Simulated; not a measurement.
The parent structure is BaTe in the rock salt structure (space group Fm-3m, No. 225; a = 7.064 Å). Axes: x, y, z lie along the cube axes.

Method: PBE, PAW, cutoff 420 eV, spin-orbit coupling left out.

For the base:

* **Valence-band top at Γ**: 0.00, 0.00, 0.00 eV
* **Electron mass**: 1.3 mₑ along k, 0.28 mₑ across (at X)

The change: uniaxial strain ε_zz = +1.00 %, all other strain components held at zero; the atoms relax in the strained cell.

Q: Estimate the effect on the valence-band top at Γ.

A: The valence-band top at Γ (three highest levels, from the VBM) becomes 0.00, 0.00, -0.02 eV (base: 0.00, 0.00, 0.00 eV).

Q: Predict the new energy relative to the base.

A: The energy goes up by 0.9 meV/atom.

Q: What happens to the electron mass?

A: The electron mass goes from 1.3 mₑ along k, 0.28 mₑ across (at X) to 1.3 mₑ along k, 0.29 mₑ across (at X).

With Te present, leaving out spin-orbit coupling can change the band edges. The levels and masses belong to the bands next to the band gap. Masses are band curvatures over ±0.01 Å⁻¹ around the edge. Along k means along the line from Γ to the band edge. Stability against distortions was not tested.
